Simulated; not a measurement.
Input:

End structure of Ni on a W site (surface) in a 3x3 cell of the 1x1 (110) surface of bcc W:

```
CELL_PARAMETERS angstrom
      8.27303     0.00000     0.00000
     -2.75768     7.79988     0.00000
      0.00000     0.00000    26.00000
ATOMIC_POSITIONS crystal
  W  0.16667 0.16667 0.37289
  W  0.16667 0.50000 0.37289
  W  0.16667 0.83333 0.37289
  W  0.50000 0.16667 0.37289
  W  0.50000 0.50000 0.37289
  W  0.50000 0.83333 0.37289
  W  0.83333 0.16667 0.37289
  W  0.83333 0.50000 0.37289
  W  0.83333 0.83333 0.37289
  W  0.00000 0.00000 0.45688
  W  0.00000 0.33332 0.45662
  W  0.00000 0.66668 0.45662
  W  0.33332 0.00000 0.45662
  W  0.33391 0.33391 0.45635
  W  0.33290 0.66710 0.45682
  W  0.66668 0.00000 0.45662
  W  0.66710 0.33290 0.45682
  W  0.66609 0.66609 0.45635
  W  0.16889 0.16889 0.54306
  W  0.16611 0.50027 0.54348
  W  0.16491 0.83509 0.54417
  W  0.50027 0.16611 0.54348
  W  0.50000 0.50000 0.54388
  W  0.49973 0.83389 0.54348
  W  0.83509 0.16491 0.54417
  W  0.83389 0.49973 0.54348
  W  0.83111 0.83111 0.54306
  Ni 0.00000 0.00000 0.62061
  W  0.99778 0.33637 0.62725
  W  0.00222 0.66363 0.62725
  W  0.33637 0.99778 0.62725
  W  0.33302 0.33302 0.62582
  W  0.33105 0.66895 0.62709
  W  0.66363 0.00222 0.62725
  W  0.66895 0.33105 0.62709
  W  0.66699 0.66699 0.62582
```

Slab: 36 atoms, 6.6 Å thick at the start (thin: gaps and levels are the slab's own); k 4x4x1, smearing 0.1 eV, dipole-corrected; 9 atoms held, the rest relaxed; start symmetry kept, larger cells not searched; spin-polarised, no spin-orbit, no U. The starting moment vanished.

Problem. Estimate the formation energy against fcc Ni, ferromagnetic, bcc W that PBE returns for this input.

Solution. 0.15 eV

Problem. What is the computed work function of the top face (PBE)?

Solution. 4.76 eV

Problem. Predict the change of the step from the bottom to the top vacuum level, against the clean slab from PBE.

Solution. -0.054 eV

Problem. Predict the change of the work function from PBE.

Solution. -0.057 eV
